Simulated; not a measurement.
CsCl-type TlI (high-temperature phase), treated with r²SCAN50 (plane waves, PAW).

Numerical settings: plane-wave cutoff 520 eV, 6×6×6 k mesh, Fermi–Dirac smearing 0.01 eV, scalar-relativistic PAW data made under PBE.

Cell (relaxed at this level):

```xyz
2
Lattice="4.2449 0.0000 0.0000 0.0000 4.2449 0.0000 0.0000 0.0000 4.2449" Properties=species:S:1:pos:R:3 pbc="T T T"
Tl     0.0000     0.0000     0.0000
I      2.1224     2.1224     2.1224
```

Give the computed pressure derivative B′ of the bulk modulus, smallest direct gap on the k points sampled, bulk modulus B0, band gap and direct gap at Γ.


- pressure derivative B′ of the bulk modulus = 5.1
- smallest direct gap on the k points sampled = 4.75 eV
- bulk modulus B0 = 19.5 GPa
- band gap = 4.46 eV (on the SCF k mesh)
- direct gap at Γ = 10.17 eV

Spin–orbit coupling is not included; with these elements it can move the gap by several tenths of an eV or more.
